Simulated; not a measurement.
The parent structure is KZnF3 in the cubic perovskite structure (space group Pm-3m, No. 221).

```xyz
5
Lattice="4.1275 0.0000 0.0000 0.0000 4.1275 0.0000 0.0000 0.0000 4.1275" Properties=species:S:1:pos:R:3 pbc="T T T"
K      0.0000     0.0000     0.0000
Zn     2.0637     2.0637     2.0637
F      2.0637     0.0000     2.0637
F      0.0000     2.0637     2.0637
F      2.0637     2.0637     0.0000
```

Cartesian axes are those of the cell as printed.

The values are results of PBE, PAW, 420 eV (without spin-orbit coupling), not measurements.

It is then changed as follows: the cell is scaled by 0.9880 in all directions; the atoms relax in the strained cell.

Question: Predict the stress tensor and what it implies for the stiffness.

Answer: Stress of the strained cell less that of the base (GPa, compression positive):
```
   2.76    0.00    0.00
   0.00    2.76    0.00
   0.00    0.00    2.76
```

Then B = −ΔP/(ΔV/V₀) with ΔV/V₀ = -0.0356 gives secant stiffness values (nonlinear terms included at this strain): B ≈ 78 GPa.

As a check, the harmonic strain energy −½ V₀ Δσ:ε is 4.4 meV/atom; the computed energy rise is 4.2 meV/atom.

Whether these cells are dynamically stable was not tested. Many cubic perovskites are stable only at high temperature; tilts and polar distortions were not tested.
